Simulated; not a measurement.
Mg–S bond length (Å) in related cells

A. MgS (rock salt, Fm-3m)
B. MgS (zinc blende, F-43m)

Computed with an electronic-structure code (plane waves, PAW), the program's default PAW set. Each column's cells are at rest at that level. Cells are local rest points, mostly with their start's symmetry. Atoms count as bonded under 1.18 times the sum of their covalent radii (1.35 for H and a metal); two metal atoms count in their first shell alone, and not where both have two or more other neighbours (but for close pairs of Ga, In, Hg or Tl). Mean, with the range where bonds differ.

```
cell    PBE  r2SCAN (own geometry)
----  -----  ---------------------
A     2.615                  2.601
B     2.467                  2.452
```

With PBE the value of A exceeds that of B by 0.148 Å. With r2SCAN (own geometry) the value of A exceeds that of B by 0.149 Å.

The program is a code for electronic structure.
